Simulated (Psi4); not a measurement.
Psi4 1.11, BP86/def2-svpd: Be(H)(iPr) ([BeH][CH](C)C), 12 atoms. The geometry is a generated start, not checked to be a minimum at this level.

| Item | Result |
|---|---|
| task | energy |
| method | bp86 |
| basis | def2-svpd |
| memory | 3 GB |
| maxiter | 100 |
| keys of the molecule block | symmetry c1 |
| scf_type | df (default) |
| e_convergence | 1e-06 (default) |
| d_convergence | 1e-06 (default) |
| dft_radial_points | 75 (default) |
| dft_spherical_points | 302 (default) |
| basis functions | 136 |
| grid points | 257855 |

```xyz
12

Be    -0.0459     0.5467     1.8348
H      0.1469     0.7103     3.0918
C     -0.3215     0.3115     0.1315
C     -0.6757    -1.1490    -0.2081
C      0.8651     0.7315    -0.7563
H     -1.1732     0.8994    -0.2475
H     -0.8799    -1.2606    -1.2761
H      0.1434    -1.8221     0.0433
H     -1.5563    -1.4779     0.3406
H      1.1083     1.7839    -0.6158
H      0.6333     0.5779    -1.8133
H      1.7555     0.1486    -0.5248
```

With the defaults (diis = true, scf_initial_accelerator = adiis, damping_percentage = 0, guess = auto, which took SAD, diis_max_vecs = 10, soscf = false, soscf_start_convergence = 0.01, level_shift = 0, level_shift_cutoff = 0.01) it converges in 9 SCF iterations. One run each on 2 threads, with these changes:
- guess = modhuckel
- diis = false, scf_initial_accelerator = none, damping_percentage = 60
- diis_max_vecs = 6
- level_shift = 0.1, level_shift_cutoff = 0.001
- guess = sapgau
- guess = core
- scf_initial_accelerator = ediis
- guess = sadno
- soscf = true, soscf_start_convergence = 0.1

**Question.** Which runs fail or end elsewhere than the default run?

**Answer.** No convergence: diis = false, scf_initial_accelerator = none, damping_percentage = 60 (the run ends without SCF convergence in 100 iterations). The rest reach the solution of the defaults.

| setting | SCF iterations | JK calls | end |
|---|---|---|---|
| soscf = true, soscf_start_convergence = 0.1 | 6 | 22 | same solution |
| level_shift = 0.1, level_shift_cutoff = 0.001 | 8 | 9 | same solution |
| the defaults | 9 | 10 | same solution |
| guess = modhuckel | 9 | 25 | same solution |
| guess = sadno | 9 | 9 | same solution |
| scf_initial_accelerator = ediis | 9 | 10 | same solution |
| guess = sapgau | 10 | 10 | same solution |
| diis_max_vecs = 6 | 10 | 11 | same solution |
| guess = core | 13 | 13 | same solution |
| diis = false, scf_initial_accelerator = none, damping_percentage = 60 | 100 | 101 | no convergence |

An SOSCF iteration holds several JK calls; a Hückel guess adds calls on atoms. 1 further run of the study ended by our limits or in an error and is left out.
